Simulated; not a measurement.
Worked calculations on one periodic cell of amorphous Si₃₀N₄₄Ti₃: Si30N44Ti3, 77 atoms, volume 871.6 Å³, made by a melt-quench on the CHGNet potential and relaxed with DFT. N atoms were pushed apart under 1.9 Å during the dynamics, to hinder bonds among them. It is a model cell: composition and starting density were chosen by hand, and all elements were melted together. Cycles of charging were run to anneal it. Computed with PBE, scalar-relativistic without spin-orbit coupling (plane waves to 420 eV, PAW). Sampling: a 2×2×2 Γ-centred mesh; Fermi-Dirac width 0.02 eV; no spin polarisation. Its volume was held where the quench left it, its shape was free, and it stands at a mean pressure of 0.3 GPa with stress components up to 0.3 GPa; the relaxation ran on the zone centre alone. Its density went from a set 3.05 to 3.05 g/cm³. The cell is small and was quenched far faster than a real film, so it is one sample of the glass.

**Question.** Count formal charges (Si +4, N -3, Ti +4). What does the count lead one to expect at the Fermi level, and what does the calculation give?

**Answer.** 30 × (+4) + 44 × (-3) + 3 × (+4) = 0. The charges balance, so the anion-derived valence states can be full and a gap can open. On this mesh the highest filled and lowest empty level lie 1.73 eV apart; localised defect or tail levels set that (at the zone centre the more localised edge state sits most on one Ti atom with neighbours N 1.89 Å, N 1.90 Å, N 2.07 Å, N 2.23 Å, N 2.53 Å), and the nearest spread-out levels lie 2.5 eV apart.

Four energies for an added electron at PBE on the zone centre alone (charged cells in a uniform background, spin-polarised): neutral at the neutral geometry -43530.660 eV; charged at the neutral geometry -43521.060 eV; charged and relaxed -43521.420 eV; neutral at the charged geometry -43530.217 eV.

**Question.** Find the two relaxation energies and their sum, the reorganisation energy.

**Answer.** On charging: -43521.060 − (-43521.420) = 0.360 eV. On discharging: -43530.217 − (-43530.660) = 0.443 eV. The sum is 0.803 eV. The carrier's level spreads over 2 of the 77 atoms' worth, so it counts as localised, most on one Ti atom with neighbours N 1.89 Å, N 1.90 Å, N 2.07 Å, N 2.23 Å, N 2.53 Å (neutral geometry). The values are uncorrected: the image energy of a point charge in this cell, 2.84 × 14.40 / (2 × 9.6) = 2.1 eV before screening, is screened by electrons alone at the fixed geometry and by ions too after relaxing, and the carrier can be spread before it relaxes, so each term can be off by up to that value times 1/ε∞, some tenths of an eV. PBE's self-interaction favours spread-out carriers, so a hybrid can localise more.

Four energies for a hole at PBE on the zone centre alone (charged cells in a uniform background, spin-polarised): neutral at the neutral geometry -43530.660 eV; charged at the neutral geometry -43538.180 eV; charged and relaxed -43538.253 eV; neutral at the charged geometry -43530.549 eV.

**Question.** Find the two relaxation energies and their sum, the reorganisation energy.

**Answer.** On charging: -43538.180 − (-43538.253) = 0.073 eV. On discharging: -43530.549 − (-43530.660) = 0.111 eV. The sum is 0.184 eV. The carrier's level spreads over 16 of the 77 atoms' worth, more than a fifth of the atoms or a third of the atoms of its main element (six at least), and the sum is small, so it counts as a band carrier, whose relaxation energy shrinks as the cell grows. PBE's self-interaction favours spread-out carriers, so a hybrid can localise more.
